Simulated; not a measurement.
Substrate model: Si(100) 2x1 dimer surface, one row of 4 dimers, 5 layers, bottom layer H-capped and fixed, every top atom capped by H; cell 7.7 x 15.3 Å; about 5 Å thick over the host's atoms, 24 atoms held; the lower dihydride is canted and the layers over it are shifted sideways by a few tenths of an Å, alike in all states. Computed with PBE-D3(BJ) (plane waves to 420 eV, PAW). k mesh 2 x 1 x 1. The slab states were run without spin polarisation. Slab thickness, cell and mesh are as stated and are not converged limits. All energies are electronic energies at 0 K, without vibrations. Each state was relaxed from one prepared geometry.

One HCl a cell is brought to Si(100)-2x1:H. Relaxed result near the molecule:

```csv
atom,x (Å),y (Å),z (Å)
Si(33),1.683,12.145,7.575
H(62),1.134,12.145,8.985
H(63),4.612,12.146,9.009
Cl(p0),2.680,10.347,10.994
H(p1),2.016,11.135,10.198
```

What is the adsorption energy against the free HCl and the slab before, and how much of it is dispersion?

-0.18 eV (negative: bound); the D3 term gives -0.15 eV of it. Its closest contacts to the rest of the cell: H(p1)...H(62) 1.81 Å, H(p1)...Si(33) 2.83 Å, H(p1)...H(63) 3.03 Å.
